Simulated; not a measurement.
Starting structure for the (001) surface of beta Ga2O3 in its 1x1 cell (cut with top plane O, bottom plane O), relaxed from an ideal cut (the real face may reconstruct), outermost plane spacing 1.25 Å in the ideal cut (one of several cuts of this face), with 2 O a cell over the bulk's ratio, from a spin-polarised start.

```xyz
22
Lattice="3.0834 0.0000 0.0000 1.5417 6.2275 0.0000 0.0000 0.0000 29.0000" Properties=species:S:1:pos:R:3 pbc="T T T"
O      1.5417     2.9518     8.1663
O      3.0834     0.4930     9.4133
Ga     1.5417     3.4308     9.9620
O      3.0834     4.4295    10.2556
Ga     1.5417     0.1457    10.5838
O      1.5417     2.0665    11.2774
O      1.5417     6.2143    12.0124
Ga     3.0834     1.9077    12.7060
O      3.0834     3.8513    13.0342
Ga     1.5417     4.8500    13.3278
O      1.5417     1.5604    13.8765
O      1.5417     5.3291    15.1235
Ga     1.5417     2.0395    15.6722
O      3.0834     3.0382    15.9658
Ga     3.0834     4.9818    16.2940
O      1.5417     0.6751    16.9876
O      1.5417     4.8230    17.7226
Ga     3.0834     0.5163    18.4162
O      3.0834     2.4599    18.7444
Ga     1.5417     3.4586    19.0380
O      1.5417     0.1690    19.5867
O      1.5417     3.9377    20.8337
```

Computed with PBE (plane waves to 420 eV, PAW).

Set-up: 22 atoms, Ga8O14, 12.7 Å thick at the start; mesh 9x4x1; 0.025 eV smearing; dipole correction on; all atoms relaxed; held to the part of the start's symmetry that mesh and held atoms allow; spin-polarised from one start with parallel moments (other orders not tried), no spin-orbit, no U.

**Question.** Which atoms move most when this structure relaxes, how far, and what energy is gained?

**Answer.** the energy falls by 0.61 eV. The run ends with a moment of 4.0 μB a cell. Moves over a fifth of the largest (Å, atoms counted from 1):

| atom | Δx | Δy | Δz |
|---|---|---|---|
| O1 | 0.00 | -0.80 | 0.37 |
| O22 | 0.00 | 0.80 | -0.37 |
| O4 | 0.00 | 0.03 | -0.23 |
| O19 | 0.00 | -0.03 | 0.23 |

Path of the relaxation:

```json
[
 {"step": "1", "E − E_final (eV)": "0.612", "largest force component (eV/Å)": "0.505"},
 {"step": "2", "E − E_final (eV)": "0.423", "largest force component (eV/Å)": "0.331"},
 {"step": "3", "E − E_final (eV)": "0.253", "largest force component (eV/Å)": "0.322"},
 {"step": "4", "E − E_final (eV)": "0.110", "largest force component (eV/Å)": "0.249"},
 {"step": "6", "E − E_final (eV)": "0.004", "largest force component (eV/Å)": "0.133"},
 {"step": "7", "E − E_final (eV)": "0.004", "largest force component (eV/Å)": "0.105"},
 {"step": "8", "E − E_final (eV)": "0.000", "largest force component (eV/Å)": "0.010"},
 {"step": "9", "E − E_final (eV)": "0.000", "largest force component (eV/Å)": "0.010"}
]
```
